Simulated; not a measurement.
# Computed paths: interstitial O in zinc-blende InP, neutral cell

Defect: interstitial O in zinc-blende InP, neutral cell. The numbers are results of PBE, PAW (plane waves to 420 eV), not measurements.

Settings: 64 host sites, the relaxed PBE lattice, one k-point at (0.250, 0.250, 0.250), smearing 0.05 eV, spin-restricted, no image-charge correction. No zero-point or tunnelling terms. PBE gaps are too small, and in this host the defect's levels may merge with the bands. The charge state is imposed; whether it is stable for some Fermi level was not computed. Sites that were not tried may lie lower.

Barriers: single points on a 2×2×2 k-point mesh shifted by half a step at the bands' geometries (they differ from the bands' own by up to 0.11 eV, and are uncertain by about as much).

```tsv
Route	Start site over the lowest site run (eV)	Hop (Å)	Forward barrier (eV)	Backward barrier (eV)	Neighbours at the start	Neighbours at the saddle	Saddle order	Forward, on the band's own sampling (eV)
a concerted move, in which O travels most	0.00	1.21	0.96	0.96	In at 2.07; P at 1.59 Å	P at 1.69 Å	first order	1.06
a concerted move, in which O travels most	0.00	1.22	0.96	0.96	In at 2.07; P at 1.59 Å	P at 1.70 Å	first order	1.06
```

Paths come from CI-NEB runs. The two rows are practically the same hop, from the same start to ends in which O sits only about 0.03 Å apart, so their agreement is no evidence from a second route. In both, O stays bonded to the same P atom and swings from one of its In–P bonds to another. Such hops alone do not carry O through the crystal: that also needs a step from one P to the next, which is not among these paths, so 0.96 eV is not the barrier to long-range diffusion.   A further band (between two nearly identical geometries of the same site, with O only 0.03 Å apart) gave 0.000 eV forward on its own sampling, 0.000 eV above the lowest site run, but with ends this close it describes no real hop, so it is not taken as a migration barrier.
